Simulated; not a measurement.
Worked sum: energy change on adding H to slab B from H2 (gas)

Consider the energy change on adding H to slab B from H2 (gas). Reaction: cell B + 1/2 H2 (gas) → cell A. A negative value means that the right-hand side lies lower.

A: a slab of Mo (bcc, Im-3m) cut along (110), 9 atoms, oblique cell of 3.16 × 2.74 Å (7.1 Å²), symmetry Cm, 16.6 Å thick under 16 Å of vacuum, in-plane vectors held at the crystal's; planes from bottom to top: Mo × 8 | H; added, foreign or displaced atoms, above the top plane: H bound to 3 Mo at 1.91–2.02 Å; against B it holds H more, on a cell with one atom a plane. Spin state of A with PBE: run without spin.

B: a slab of Mo (bcc, Im-3m) cut along (110), 8 atoms, oblique cell of 3.16 × 2.74 Å (7.1 Å²), symmetry Cmme, 15.5 Å thick under 16 Å of vacuum, in-plane vectors held at the crystal's; planes from bottom to top: Mo × 8; all atoms within 0.5 Å of the crystal's sites, so no reconstruction; spin state with PBE: run without spin.

The program with PAW potentials; structures come from PBE relaxations, nuclei static, no net charge. The program runs with its default PAW set. Other levels take these structures. The lattices are those relaxed with PBE, so at other levels the solids can be strained, which adds to the spread. A dispersion term (D3(BJ), or D4 for r2SCAN) was computed beside these levels and is taken off wherever the name lacks it. Cell A has symmetry Cm and got no random move, so less symmetric positions, which may lie lower, weren't tried.

Total energies of the cells in eV, at zero smearing width. They compare only within one column; the weights balance every element.

```csv
cell,atoms,weight,r2SCAN,LDA
A: Mo(110) slab with H,9,+1,-39754.81375,-38756.28270
B: Mo(110) slab,8,−1,-39738.08828,-38739.79202
H2 (gas),2,−1/2,-31.88989,-30.95270
```

r2SCAN: (-39754.81375) − (-39738.08828) − 1/2 × (-31.88989) = -0.781 eV.

LDA: (-38756.28270) − (-38739.79202) − 1/2 × (-30.95270) = -1.014 eV.

What follows from the r2SCAN value: Per mole of the reaction as written, -0.781 eV × 96.485 = -75.4 kJ.
